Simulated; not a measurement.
We consider ZnSnP₂ (I-42d, No. 122, 8 atoms in the cell; start mp-4175), described by r²SCAN (PAW).

Run with plane-wave cutoff 560 eV, 8×8×8 k mesh, Fermi–Dirac smearing 0.01 eV, scalar-relativistic PAW data made under PBE.

Cell (relaxed at this level):

Space group I-42d (No. 122); a = b = 5.6511 Å, c = 11.3273 Å, α = β = γ = 90.00°

```tsv
atom	site	symmetry	x	y	z
Zn	4a	-4..	0.0000	0.0000	0.0000
Sn	4b	-4..	0.0000	0.0000	0.5000
P	8d	.2.	0.2283	0.2500	0.1250
```
(The calculation used a cell of 8 atoms; values per cell refer to that cell.)

### Question
What does this level give for the band gap and bulk modulus?

### Answer

band gap: 1.24 eV (on the SCF k mesh)
bulk modulus: 73.4 GPa

Note: the relaxation could not lower the start's symmetry, so the cell can be a saddle point above a distorted one; the bulk modulus is −V dP/dV from two relaxed cells at ±2 % in volume.

Spin–orbit coupling is not included.

Static lattice: no zero-point or thermal effects.

Computing time: about 3 core-minutes (a rough figure).

A start named mp-… is a Materials Project structure, which need not be a measured phase.
